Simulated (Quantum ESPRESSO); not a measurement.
## Quantum ESPRESSO run on Y2CN2O2 (P-3m1, 7 atoms in the cell): self-consistent single point

Computed with PBEsol, PseudoDojo standard norm-conserving (PBESOL) pseudopotentials (plane waves; Quantum ESPRESSO).

The input file:

```fortran
&CONTROL
  calculation = 'scf'
  prefix = 'Y2C(NO)2'
  outdir = './tmp'
  pseudo_dir = './'
  tprnfor = .true.
  tstress = .true.
/
&SYSTEM
  ibrav = 4
  celldm(1) = 6.9341573882
  celldm(3) = 2.208402809632
  nat = 7
  ntyp = 4
  ecutwfc = 85
  occupations = 'fixed'
  nbnd = 30
/
&ELECTRONS
  conv_thr = 1e-10
/
ATOMIC_SPECIES
Y     88.9058  Y.upf
C     12.0110  C.upf
N     14.0070  N.upf
O     15.9990  O.upf
ATOMIC_POSITIONS {crystal}
Y     0.3333333333    0.6666666667    0.6775200000
Y     0.6666666667    0.3333333333    0.3224800000
C     0.0000000000    0.0000000000    0.0000000000
N     0.0000000000    0.0000000000    0.1501500000
N     0.0000000000    0.0000000000    0.8498500000
O     0.3333333333    0.6666666667    0.3966600000
O     0.6666666667    0.3333333333    0.6033400000
K_POINTS {automatic}
7 7 3  0 0 0
```

Output, abridged:

```
     G-vector sticks info
     --------------------
     sticks:   dense  smooth     PW     G-vecs:    dense   smooth      PW
     Sum        1135    1135    313                67547    67547   10067

     bravais-lattice index     =            4
     lattice parameter (alat)  =       6.9342  a.u.
     unit-cell volume          =     637.6612 (a.u.)^3
     number of atoms/cell      =            7
     number of atomic types    =            4
     number of electrons       =        48.00
     number of Kohn-Sham states=           30
     kinetic-energy cutoff     =      85.0000  Ry
     charge density cutoff     =     340.0000  Ry
     scf convergence threshold =      1.0E-10
     mixing beta               =       0.7000
     number of iterations used =            8  plain     mixing
     Exchange-correlation= PBESOL
                           (   1   4  10   8   0   0   0)

     crystal axes: (cart. coord. in units of alat)
               a(1) = (   1.000000   0.000000   0.000000 )
               a(2) = (  -0.500000   0.866025   0.000000 )
               a(3) = (   0.000000   0.000000   2.208403 )

     reciprocal axes: (cart. coord. in units 2 pi/alat)
               b(1) = (  1.000000  0.577350 -0.000000 )
               b(2) = (  0.000000  1.154701  0.000000 )
               b(3) = (  0.000000 -0.000000  0.452816 )

     ./Y.upf
     Pseudo is Norm-conserving + core correction, Zval = 11.0
     Using radial grid of 1746 points,  6 beta functions with:

     ./C.upf
     Pseudo is Norm-conserving + core correction, Zval =  4.0
     Using radial grid of 1248 points,  4 beta functions with:

     ./N.upf
     Pseudo is Norm-conserving + core correction, Zval =  5.0
     Using radial grid of 1058 points,  4 beta functions with:

     ./O.upf
     Pseudo is Norm-conserving + core correction, Zval =  6.0
     Using radial grid of  936 points,  5 beta functions with:

     atomic species   valence    mass     pseudopotential
     Y                11.00    88.90580     Y ( 1.00)
     C                 4.00    12.01100     C ( 1.00)
     N                 5.00    14.00700     N ( 1.00)
     O                 6.00    15.99900     O ( 1.00)

     12 Sym. Ops., with inversion, found

   Cartesian axes

     site n.     atom                  positions (alat units)
         1        Y      tau(   1) = (  -0.0000000   0.5773503   1.4962371  )
         2        Y      tau(   2) = (   0.5000000   0.2886751   0.7121657  )
         3        C      tau(   3) = (   0.0000000   0.0000000   0.0000000  )
         4        N      tau(   4) = (   0.0000000   0.0000000   0.3315917  )
         5        N      tau(   5) = (   0.0000000   0.0000000   1.8768111  )
         6        O      tau(   6) = (  -0.0000000   0.5773503   0.8759851  )
         7        O      tau(   7) = (   0.5000000   0.2886751   1.3324178  )

     number of k points=    20
                       cart. coord. in units 2pi/alat
        k(    1) = (   0.0000000   0.0000000   0.0000000), wk =   0.0136054
        k(    2) = (   0.0000000   0.0000000   0.1509386), wk =   0.0272109
        k(    3) = (   0.0000000   0.1649572   0.0000000), wk =   0.0816327
   [... 17 lines left out ...]

     Dense  grid:    67547 G-vectors     FFT dimensions: (  45,  45,  90)

     Initial potential from superposition of free atoms

     starting charge      47.9917, renormalised to      48.0000

     Self-consistent Calculation

     iteration #  1     ecut=    85.00 Ry     beta= 0.70
     Davidson diagonalization with overlap
     ethr =  1.00E-02,  avg # of iterations =  2.1

     total energy              =    -282.34124300 Ry
     estimated scf accuracy    <       1.98854711 Ry

     iteration #  2     ecut=    85.00 Ry     beta= 0.70
     Davidson diagonalization with overlap
     ethr =  4.14E-03,  avg # of iterations =  4.0

     total energy              =    -282.36053632 Ry
     estimated scf accuracy    <       3.90493903 Ry

     iteration #  3     ecut=    85.00 Ry     beta= 0.70
     Davidson diagonalization with overlap
     ethr =  4.14E-03,  avg # of iterations =  3.1

     total energy              =    -283.19965359 Ry
     estimated scf accuracy    <       0.25016842 Ry

   [... 9 blocks of this kind left out ...]

     iteration # 13     ecut=    85.00 Ry     beta= 0.70
     Davidson diagonalization with overlap
     ethr =  1.99E-11,  avg # of iterations =  3.9

     total energy              =    -283.24438151 Ry
     estimated scf accuracy    <          4.8E-10 Ry

     iteration # 14     ecut=    85.00 Ry     beta= 0.70
     Davidson diagonalization with overlap
     ethr =  1.00E-12,  avg # of iterations =  2.6

     End of self-consistent calculation

          k = 0.0000 0.0000 0.0000 (  8451 PWs)   bands (ev):

   -32.2663 -32.2110 -13.1561 -12.2869 -12.2098 -12.2098 -12.1339 -12.1339
    -9.9691  -8.3860  -8.0490  -7.8053   2.1408   3.0428   3.5681   3.5681
     4.4611   4.4611   4.8012   5.4119   5.4119   6.9680   7.6423   7.6423
    11.5847  12.9935  13.2606  13.2606  13.7348  13.7348

          k = 0.0000 0.0000 0.1509 (  8415 PWs)   bands (ev):

   -32.2662 -32.2111 -13.1409 -12.3222 -12.2099 -12.2099 -12.1338 -12.1338
    -9.8766  -8.4358  -8.2926  -7.5787   2.0992   3.0461   3.4900   3.4900
     4.7378   4.7378   4.8896   5.2056   5.2056   6.8705   7.6239   7.6239
    11.7163  13.0416  13.2608  13.2608  13.9248  13.9255

   [... 18 blocks of this kind left out ...]

     highest occupied, lowest unoccupied level (ev):     7.6423   11.5847

!    total energy              =    -283.24438151 Ry
     estimated scf accuracy    <          3.9E-11 Ry

     The total energy is the sum of the following terms:
     one-electron contribution =     -93.12192002 Ry
     hartree contribution      =      70.85538412 Ry
     xc contribution           =     -64.85988235 Ry
     ewald contribution        =    -196.11796325 Ry

     convergence has been achieved in  14 iterations

     Forces acting on atoms (cartesian axes, Ry/au):

     atom    1 type  1   force =     0.00000000    0.00000000    0.00086517
     atom    2 type  1   force =     0.00000000    0.00000000   -0.00086517
     atom    3 type  2   force =     0.00000000    0.00000000    0.00000000
     atom    4 type  3   force =     0.00000000    0.00000000    0.05751930
     atom    5 type  3   force =     0.00000000    0.00000000   -0.05751930
     atom    6 type  4   force =     0.00000000    0.00000000    0.00134200
     atom    7 type  4   force =     0.00000000    0.00000000   -0.00134200

     Total force =     0.081376     Total SCF correction =     0.000014

          total   stress  (Ry/bohr**3)                   (kbar)     P=       30.57
   0.00007755   0.00000000  -0.00000000           11.41        0.00       -0.00
   0.00000000   0.00007755  -0.00000000            0.00       11.41       -0.00
  -0.00000000  -0.00000000   0.00046828           -0.00       -0.00       68.89

   JOB DONE.
```

The run converged in 14 iterations.

The starting cell comes from a database of computed structures (which also holds hypothetical and non-ambient phases and stackings), without a prior relaxation at this level. Its lattice was rescaled by a random factor within 2.5 % of one. With a pressure of about 3 GPa the cell is away from its equilibrium volume at this level. Forces in this geometry exceed 1 eV/Å.

Cost on one core of a shared machine: roughly 70 s.
